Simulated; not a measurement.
The parent structure is PbF2 in the fluorite structure (space group Fm-3m, No. 225).

```yaml
crystal:
  lattice:
    - [0.00000, 3.00043, 3.00043]
    - [3.00043, 0.00000, 3.00043]
    - [3.00043, 3.00043, 0.00000]
  atoms:
    - { symbol: Pb, position: [0.00000, 0.00000, 0.00000] }
    - { symbol: F, position: [0.75000, 0.75000, 0.75000] }
    - { symbol: F, position: [0.25000, 0.25000, 0.25000] }
```

Cartesian axes are those of the cell as printed.

Method: PBE/PAW, no SOC, earlier PAW set.

Free-standing slabs (3 atom(s) a layer) normal to [111] with 15 Å of vacuum; in-plane cell held at bulk.

One change was made to it. Results:

| quantity | base | after |
|---|---|---|
| excess energy per area of both faces (slab less bulk energy over the cell's area: twice a surface energy) | – | 0.35 J/m² |
| smallest direct gap | 4.57 eV | 4.62 eV |
| band gap | 4.43 eV | 4.52 eV |

### Question
What was done to the base?
A. 6 layers
B. 2 layers
C. 5 layers
D. 4 layers

### Answer
B, 2 layers. For comparison, the excess energy per area of both faces in the other runs: 4 layers gives 0.39 J/m²; 6 layers gives 0.40 J/m²; 5 layers gives 0.40 J/m².

The excess energy carries the mismatch between the slab's and the bulk's meshes. With Pb present, leaving out spin-orbit coupling can change the band edges. No phonon test of stability was made.
